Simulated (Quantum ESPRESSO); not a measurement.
Refining one setting for a (001) slab of Tc (cut from a parent of space group no. 194; 6 atoms in the cell)

```yaml
crystal:
  lattice:
    - [2.73658, 0.00000, 0.00000]
    - [-1.36829, 2.36995, 0.00000]
    - [0.00000, 0.00000, 20.98730]
  atoms:
    - { symbol: Tc, position: [0.29329, 0.66014, 0.23364] }
    - { symbol: Tc, position: [0.67281, 0.32076, 0.33957] }
    - { symbol: Tc, position: [0.29721, 0.67491, 0.45482] }
    - { symbol: Tc, position: [0.66346, 0.31442, 0.54786] }
    - { symbol: Tc, position: [0.38319, 0.68522, 0.65704] }
    - { symbol: Tc, position: [0.69004, 0.34455, 0.76707] }
```

Level of theory: PBE, SSSP 1.1.2 efficiency (PBE) pseudopotentials (plane waves; Quantum ESPRESSO 7.5).

The starting cell comes from a database of computed structures (which also holds hypothetical and non-ambient phases and stackings), without a prior relaxation at this level. The slab is cut from that crystal, and its faces are unrelaxed. Its atoms were displaced at random. Spin polarisation is off. In the base run, forces exceed 1 eV/Å.

Held fixed: ecutwfc = 60 Ry; occupations = smearing; smearing = methfessel-paxton; degauss = 0.0099958 Ry; mixing_mode = local-TF; potentials = {Tc: Tc_ONCV_PBE-1.0.oncvpsp.upf}; K_POINTS = automatic 7 7 1 0 0 0; conv_thr = 1e-11 Ry; mixing_beta = 0.2.

ΔF is the free energy per atom less that of the last row (18.0).

The series runs over vacuum between outermost atoms (Å) = 3.0; 4.0; 5.0; 6.0; 8.0; 9.8; 10.0; 12.0; 15.0; 18.0.

Problem. From which setting on does the largest force stay within 0.01 eV/Å of the last one?

Solution. From vacuum between outermost atoms (Å) = 6.0 on; the one before it is off by 0.031 eV/Å. The value it settles on is 2.809 eV/Å at this level of theory and with the other settings as held.

Problem. From which setting on does the energy stay within 2 meV/atom of the last one?

Solution. From vacuum between outermost atoms (Å) = 8.0 on; the one before it is off by 2.5 meV/atom.

```
vacuum between outermost atoms (Å)  ΔF (meV/atom)  largest force (eV/Å)  plane waves  iterations
----------------------------------  -------------  --------------------  -----------  ----------
3.0                                        -206.2                 3.030         4923          21
4.0                                         -54.5                 2.903         5241          23
5.0                                         -10.9                 2.840         5595          27
6.0                                          -2.5                 2.812         5947          23
8.0                                         -0.23                 2.814         6637          25
9.8                                         -0.03                 2.810         7273          29
10.0                                        -0.02                 2.810         7329          29
12.0                                         0.01                 2.809         8013          28
15.0                                         0.00                 2.809         9065          32
18.0                                         0.00                 2.809        10085          38
```
